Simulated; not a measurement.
The reference is BN in the wurtzite structure (space group P6_3mc, No. 186; a = 2.555 Å, c = 4.225 Å). Axes: x lies along a and z along c of the hexagonal cell.

Level of theory: PBE (plane waves to 420 eV, PAW, spin-orbit coupling left out).

It is then changed as follows: the cell is stretched by 1.20 % along x with no lateral relaxation, atoms relaxed at fixed cell.

Question: Predict the stress tensor and what it implies for the stiffness.

Answer: Stress of the strained cell less that of the base (GPa, compression positive):
```
 -10.64    0.00    0.00
   0.00   -1.50    0.00
   0.00    0.00   -0.69
```

Then −Δσ_ii/ε with ε = 0.0120 gives relaxed-ion elastic constants: C11 ≈ 887 GPa, C12 ≈ 125 GPa and C13 ≈ 57 GPa.

Whether these cells are dynamically stable was not tested.

The program is an electronic-structure code.
